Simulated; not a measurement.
## Effect of uniaxial strain ε_zz = +2.00 % on ZrS2

The parent structure is ZrS2 in the CdI2 type structure (space group P-3m1, No. 164; a = 3.5781 Å, c = 5.5401 Å; layered, stacked along the Cartesian z axis). Axes: x lies along a and z along c of the hexagonal cell.

One thing is altered: uniaxial strain ε_zz = +2.00 %, all other strain components held at zero, atoms relaxed at fixed cell.

Calculations: PBEsol-D3(BJ)/PAW, scalar-relativistic without spin-orbit coupling. k-mesh 11×11×6 (Γ-centred); smearing 0.05 eV (Fermi–Dirac).

Volume per atom: 20.88 Å³ (base 20.48 Å³)
Space group: P-3m1 (No. 164) (base P-3m1 (No. 164))
Shortest interatomic distance: 2.536 Å (base 2.534 Å)
Energy relative to the base (free energy F): +1.6 meV/atom
Pressure (mean of the normal stresses, compression positive): -0.53 GPa (base 0.00 GPa)
Band gap: 0.42 eV (base 0.29 eV)
Gap character: indirect, Γ → L (base indirect, Γ → L)
Smallest direct gap: 1.30 eV (base 1.22 eV)
Width of the top valence band: 2.20 eV (base 2.29 eV)
Valence-band top at Γ (three highest levels, from the VBM): 0.00, -0.22, -0.22 eV (base 0.00, -0.35, -0.35 eV)
Largest internal atomic displacement: 0.024 Å
Stress (xx, yy, zz, yz, xz, xy; compression positive): (-0.19, -0.19, -1.20, 0.00, 0.00, 0.00) GPa

Final structure:

```yaml
crystal:
  lattice:
    - [3.57808, 0.00000, 0.00000]
    - [-1.78904, 3.09871, 0.00000]
    - [0.00000, 0.00000, 5.65094]
  atoms:
    - { symbol: Zr, position: [0.00000, 0.00000, 0.00000] }
    - { symbol: S, position: [0.33333, 0.66667, 0.26043] }
    - { symbol: S, position: [0.66667, 0.33333, 0.73957] }
```

Stability against distortions was not tested. The zero or small gap of ZrS2 can change with the level of theory.
